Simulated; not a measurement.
**Alloy series in ZrO2**

The parent structure is ZrO2 (space group P4_2/nmc, No. 137).

Space group P4₂/nmc, origin choice 1 (No. 137); a = 3.584 Å, b = 3.584 Å, c = 5.177 Å, α = 90.00°, β = 90.00°, γ = 90.00°

```csv
atom,site,symmetry,x,y,z
Zr,2a,-4m2,0.0000,0.0000,0.0000
O,4d,2mm.,0.0000,0.5000,0.2015
```

The other end (x = 1) is HfO2 (space group P4_2/nmc, No. 137): 10.96 Å³/atom, gap 4.57 eV; this end may not be an ambient phase.

Hf replaces a fraction x of Zr; each row is one arrangement (x, atoms in the cell, starting space group or random), fully relaxed.

All numbers come from an electronic-structure code, PBEsol, PAW, cutoff 420 eV, scalar-relativistic without spin-orbit coupling.

```json
[
 {"Hf fraction x": "0", "band gap (eV)": "4.00"},
 {"Hf fraction x": "0.25 (Amm2, 12 atoms)", "band gap (eV)": "4.10"},
 {"Hf fraction x": "0.25 (Pmm2, 12 atoms)", "band gap (eV)": "4.11"},
 {"Hf fraction x": "0.25 (I-42m, 12 atoms)", "band gap (eV)": "4.11"},
 {"Hf fraction x": "0.5 (Pmmn, 12 atoms)", "band gap (eV)": "?"},
 {"Hf fraction x": "0.75 (Pmm2, 12 atoms)", "band gap (eV)": "4.38"},
 {"Hf fraction x": "0.75 (I-42m, 12 atoms)", "band gap (eV)": "4.39"},
 {"Hf fraction x": "0.75 (P-42m, 12 atoms)", "band gap (eV)": "4.37"},
 {"Hf fraction x": "1", "band gap (eV)": "4.57"}
]
```

Task: Fit E_g(x) = (1 − x) E_g(0) + x E_g(1) − b x(1 − x) with the ends held to the rows shown and predict the withheld row.

Result: Least squares on the printed values gives b = 0.22 eV, against 4.29 eV from the straight line alone (largest residual 0.02 eV); this predicts 4.23 eV, and the run gives 4.17 eV, 0.06 lower.

Each cell is one ordered arrangement of few atoms, which overstates ordering effects compared with a random alloy. With Hf present, leaving out spin-orbit coupling can change the band edges. Stability against distortions was not tested. This is not the structure that ZrO2 has at room temperature and ambient pressure. This is not the structure that HfO2 has at room temperature and ambient pressure.
